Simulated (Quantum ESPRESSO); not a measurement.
Quantum ESPRESSO run on SiO2 (P3_221, 9 atoms in the cell): self-consistent single point

Method: PBE, GBRV 1.5 ultrasoft (PBE) pseudopotentials (plane waves; Quantum ESPRESSO).

The input file:

```fortran
&CONTROL
    calculation = 'scf',
    prefix = 'sio2',
    outdir = './out',
    pseudo_dir = './',
    tprnfor = .true.,
    tstress = .true.,
/
&SYSTEM
    ibrav = 0,
    nat = 9,
    ntyp = 2,
    ecutwfc = 40,
    ecutrho = 200,
    occupations = 'fixed',
    nbnd = 32,
/
&ELECTRONS
    conv_thr = 1.0e-11,
    mixing_beta = 0.7,
/
ATOMIC_SPECIES
Si    28.0850  si_pbe_v1.uspp.F.UPF
O     15.9990  o_pbe_v1.2.uspp.F.UPF
ATOMIC_POSITIONS {angstrom}
Si   -1.137575205    1.970338053    1.787187333
Si    1.288993065    2.232601479    0.000000000
Si    2.275150410    0.000000000    3.574374667
O    -1.073416740    3.074198091    2.937170895
O     0.300942997    1.736234321    1.149983562
O     0.772473743    3.595446652    4.724358228
O     3.199042013    0.607492880    2.424391105
O     1.353151530    1.128741441    4.211578439
O     2.727511267    2.466705211    0.637203772
K_POINTS {automatic}
4 4 3  0 0 0
CELL_PARAMETERS {angstrom}
   4.853136540     0.000000000     0.000000000
  -2.426568270     4.202939532     0.000000000
   0.000000000     0.000000000     5.361562000
```

Log, with long lists cut:

```
     Message from routine setup:
     using ibrav=0 with symmetry is DISCOURAGED, use correct ibrav instead
     G-vector sticks info
     --------------------
     sticks:   dense  smooth     PW     G-vecs:    dense   smooth      PW
     Sum        1159     925    265                35271    25217    3861

     bravais-lattice index     =            0
     lattice parameter (alat)  =       9.1711  a.u.
     unit-cell volume          =     738.0123 (a.u.)^3
     number of atoms/cell      =            9
     number of atomic types    =            2
     number of electrons       =        48.00
     number of Kohn-Sham states=           32
     kinetic-energy cutoff     =      40.0000  Ry
     charge density cutoff     =     200.0000  Ry
     scf convergence threshold =      1.0E-11
     mixing beta               =       0.7000
     number of iterations used =            8  plain     mixing
     Exchange-correlation= SLA  PW   PBE  PBE
                           (   1   4   3   4   0   0   0)

     crystal axes: (cart. coord. in units of alat)
               a(1) = (   1.000000   0.000000   0.000000 )
               a(2) = (  -0.500000   0.866025   0.000000 )
               a(3) = (   0.000000   0.000000   1.104762 )

     reciprocal axes: (cart. coord. in units 2 pi/alat)
               b(1) = (  1.000000  0.577350 -0.000000 )
               b(2) = (  0.000000  1.154701  0.000000 )
               b(3) = (  0.000000 -0.000000  0.905172 )

     ./si_pbe_v1.uspp.F.UPF
     Pseudo is Ultrasoft + core correction, Zval =  4.0
     Using radial grid of  899 points,  6 beta functions with:
     Q(r) pseudized with  8 coefficients,  rinner =    0.900   0.900   0.900
                                                       0.900   0.900

     ./o_pbe_v1.2.uspp.F.UPF
     Pseudo is Ultrasoft + core correction, Zval =  6.0
     Using radial grid of  737 points,  5 beta functions with:
     Q(r) pseudized with  8 coefficients,  rinner =    0.900   0.900   0.900
                                                       0.900   0.900

     atomic species   valence    mass     pseudopotential
     Si                4.00    28.08500     Si( 1.00)
     O                 6.00    15.99900     O ( 1.00)

      6 Sym. Ops. (no inversion) found ( 4 have fractional translation)

   Cartesian axes

     site n.     atom                  positions (alat units)
         1        Si     tau(   1) = (  -0.2344000   0.4059927   0.3682541  )
         2        Si     tau(   2) = (   0.2656000   0.4600327   0.0000000  )
         3        Si     tau(   3) = (   0.4688000   0.0000000   0.7365082  )
         4        O      tau(   4) = (  -0.2211800   0.6334456   0.6052109  )
         5        O      tau(   5) = (   0.0620100   0.3577551   0.2369568  )
         6        O      tau(   6) = (   0.1591700   0.7408501   0.9734649  )
         7        O      tau(   7) = (   0.6591700   0.1251753   0.4995514  )
         8        O      tau(   8) = (   0.2788200   0.2325798   0.8678055  )
         9        O      tau(   9) = (   0.5620100   0.5082703   0.1312973  )

     number of k points=     9
                       cart. coord. in units 2pi/alat
        k(    1) = (   0.0000000   0.0000000   0.0000000), wk =   0.0416667
        k(    2) = (   0.0000000   0.0000000   0.3017240), wk =   0.0833333
        k(    3) = (   0.0000000   0.2886751   0.0000000), wk =   0.2500000
        k(    4) = (   0.0000000   0.2886751   0.3017240), wk =   0.2500000
        k(    5) = (   0.0000000  -0.5773503   0.0000000), wk =   0.1250000
        k(    6) = (   0.0000000  -0.5773503   0.3017240), wk =   0.2500000
        k(    7) = (   0.2500000   0.4330127   0.0000000), wk =   0.2500000
        k(    8) = (   0.2500000   0.4330127   0.3017240), wk =   0.5000000
        k(    9) = (   0.0000000   0.2886751  -0.3017240), wk =   0.2500000

     Dense  grid:    35271 G-vectors     FFT dimensions: (  45,  45,  45)

     Smooth grid:    25217 G-vectors     FFT dimensions: (  40,  40,  45)

     Initial potential from superposition of free atoms

     starting charge      47.9980, renormalised to      48.0000

     Self-consistent Calculation

     iteration #  1     ecut=    40.00 Ry     beta= 0.70
     Davidson diagonalization with overlap
     ethr =  1.00E-02,  avg # of iterations =  4.0

     total energy              =    -222.55355044 Ry
     estimated scf accuracy    <       2.39600149 Ry

     iteration #  2     ecut=    40.00 Ry     beta= 0.70
     Davidson diagonalization with overlap
     ethr =  4.99E-03,  avg # of iterations =  2.2

     total energy              =    -223.29933871 Ry
     estimated scf accuracy    <       1.37346139 Ry

     iteration #  3     ecut=    40.00 Ry     beta= 0.70
     Davidson diagonalization with overlap
     ethr =  2.86E-03,  avg # of iterations =  2.0

     total energy              =    -223.52662878 Ry
     estimated scf accuracy    <       0.01229653 Ry

   [... 7 blocks of this kind left out ...]

     iteration # 11     ecut=    40.00 Ry     beta= 0.70
     Davidson diagonalization with overlap
     ethr =  5.98E-13,  avg # of iterations =  2.2

     total energy              =    -223.53273119 Ry
     estimated scf accuracy    <          4.2E-10 Ry

     iteration # 12     ecut=    40.00 Ry     beta= 0.70
     Davidson diagonalization with overlap
     ethr =  5.98E-13,  avg # of iterations =  2.0

     End of self-consistent calculation

          k = 0.0000 0.0000 0.0000 (  3147 PWs)   bands (ev):

   -16.7493 -15.1543 -15.1543 -14.4637 -14.4359 -14.4359  -5.4636  -5.4636
    -2.6773  -2.6334  -2.4600  -2.4600  -0.2299  -0.2299   0.0275   0.3034
     1.2966   1.2966   1.3258   1.7801   1.7801   2.1360   2.5006   2.5006
     9.0837  12.3557  12.3557  12.8301  12.8301  14.2004  14.7726  15.4256

          k = 0.0000 0.0000 0.3017 (  3146 PWs)   bands (ev):

   -16.5263 -15.9248 -14.5757 -14.4614 -14.4535 -14.4161  -6.4371  -4.0835
    -3.0489  -2.8123  -2.7654  -1.9515  -0.2198   0.0482   0.1647   0.5974
     0.8668   1.0345   1.1588   1.2497   1.6460   2.3939   2.6653   2.7376
    10.0967  11.9359  12.1357  12.3480  13.4648  13.4936  14.5850  15.1045

   [... 7 blocks of this kind left out ...]

     highest occupied, lowest unoccupied level (ev):     2.7988    9.0837

!    total energy              =    -223.53273119 Ry
     estimated scf accuracy    <          2.8E-13 Ry

     The total energy is the sum of the following terms:
     one-electron contribution =    -101.97382243 Ry
     hartree contribution      =      77.49397243 Ry
     xc contribution           =     -58.31816632 Ry
     ewald contribution        =    -140.73471486 Ry

     convergence has been achieved in  12 iterations

     Forces acting on atoms (cartesian axes, Ry/au):

     atom    1 type  1   force =    -0.00061189    0.00105983    0.00000000
     atom    2 type  1   force =    -0.00061189   -0.00105983   -0.00000000
     atom    3 type  1   force =     0.00122378    0.00000000   -0.00000000
     atom    4 type  2   force =    -0.02613390   -0.00107015    0.01486134
     atom    5 type  2   force =     0.01399373   -0.02209754    0.01486134
     atom    6 type  2   force =     0.01214017    0.02316770    0.01486134
     atom    7 type  2   force =     0.01214017   -0.02316770   -0.01486134
     atom    8 type  2   force =    -0.02613390    0.00107015   -0.01486134
     atom    9 type  2   force =     0.01399373    0.02209754   -0.01486134

     Total force =     0.073718     Total SCF correction =     0.000001

          total   stress  (Ry/bohr**3)                   (kbar)     P=      145.06
   0.00098655   0.00000000   0.00000000          145.13        0.00        0.00
   0.00000000   0.00098655   0.00000000            0.00      145.13        0.00
   0.00000000   0.00000000   0.00098526            0.00        0.00      144.94

   JOB DONE.
```

The run converged in 12 iterations.

The starting cell comes from a database of computed structures (which also holds hypothetical and non-ambient phases and stackings), without a prior relaxation at this level. Its lattice was rescaled by a random factor within 2.5 % of one. With a pressure of about 15 GPa the cell is away from its equilibrium volume at this level.

Cost on one core of a shared machine: roughly 30 s.
